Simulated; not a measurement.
The (210) face of alpha gallium can be cut between different planes. Symmetric, stoichiometric slabs relaxed in the 1x1 cell (74.0 Å²): top plane 2 Ga, 0.41 Å over the next in the ideal cut; top plane 2 Ga, 0.69 Å over the next in the ideal cut.

Calculation: PBE (plane waves to 420 eV, PAW).

Order them by surface energy (lowest first) at the level PBE.

the cut with an outer spacing of 0.69 Å (0.49 J/m²), the cut with an outer spacing of 0.41 Å (0.56 J/m²)
